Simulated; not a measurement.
SmRh₂ (Fd-3m, No. 227) was calculated with LDA (PAW).

Settings: plane-wave cutoff 520 eV, 14×14×14 k mesh, Fermi–Dirac smearing 0.05 eV, spin-polarised with parallel moments, scalar-relativistic PAW data made under PBE.

Cell (relaxed at this level):

```yaml
crystal:
  lattice:
    - [0.00000, 3.70925, 3.70925]
    - [3.70925, 0.00000, 3.70925]
    - [3.70925, 3.70925, 0.00000]
  atoms:
    - { symbol: Rh, position: [0.62500, 0.62500, 0.62500] }
    - { symbol: Rh, position: [0.12500, 0.62500, 0.62500] }
    - { symbol: Rh, position: [0.62500, 0.62500, 0.12500] }
    - { symbol: Rh, position: [0.62500, 0.12500, 0.62500] }
    - { symbol: Sm, position: [0.00000, 0.00000, 0.00000] }
    - { symbol: Sm, position: [0.25000, 0.25000, 0.25000] }
```

Predict the bulk modulus.


- bulk modulus: 167 GPa

The run finds no gap.

Note: the magnetic order was assumed, not searched for or taken from measurement; the bulk modulus is −V dP/dV from two relaxed cells at ±2 % in volume; the 4f shell is treated without U or exact exchange, so its levels and filling can be wrong.

The run started spin-polarised and ended with the Sm moments parallel and small opposite moments on Rh.

Spin–orbit coupling is not included.

The program is a code for electronic structure.
